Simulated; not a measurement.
# Response to strain in HfO2

The reference is HfO$_{2}$ (space group Pca2_1, No. 29; a = 5.294 Å, b = 5.070 Å, c = 5.102 Å). Axes: x, y, z lie along a, b, c of the conventional cell.

Strains are applied to the cell and any free atomic positions relax; under biaxial strain the out-of-plane vector relaxes too; under stress the whole cell relaxes.

Calculations: DFT with PBE, PAW potentials and a 420 eV plane-wave cutoff, spin-orbit coupling left out, earlier PAW set.

Notes on the quantities. energy relative to the base: free energy F; pressure: mean of the normal stresses, compression positive; gap character: from the band edges found on a Γ-centred 5×5×5 mesh and along high-symmetry lines, so a band edge at a general k-point is located only to within the mesh spacing.

| case | energy relative to the base | pressure | gap character |
|---|---|---|---|
| base | 0 meV/atom | 0.01 GPa | indirect, Γ → k = (0.200, 0.400, 0.400) in the run's primitive reciprocal basis |
| biaxial strain +2.05 %, plane normal [001], relaxed out of plane | +11 meV/atom | -4.71 GPa | indirect, Γ → k = (0.400, 0.200, 0.400) in the run's primitive reciprocal basis, which has a and b swapped: the same point as in the base |
| isotropic strain −3.29 % | +78 meV/atom | 24.72 GPa | indirect, Γ → Y |
| uniaxial strain ε_yy = −3.08 % | +13 meV/atom | 6.82 GPa | indirect, Γ → Y |
| uniaxial strain ε_zz = −5.99 % | +47 meV/atom | 11.90 GPa | direct at Y |
| uniaxial strain ε_zz = +4.83 % | +30 meV/atom | -8.46 GPa | indirect, Γ → Y |
| uniaxial stress, 8 GPa tension along z | +6.9 meV/atom | – | indirect, Γ → k = (0.200, 0.400, 0.400) in the run's primitive reciprocal basis |

Spin-orbit coupling, missing from the scalar runs, can matter with Hf. Stability under load was not tested beyond the relaxation. This is not the structure that HfO2 has at room temperature and ambient pressure.
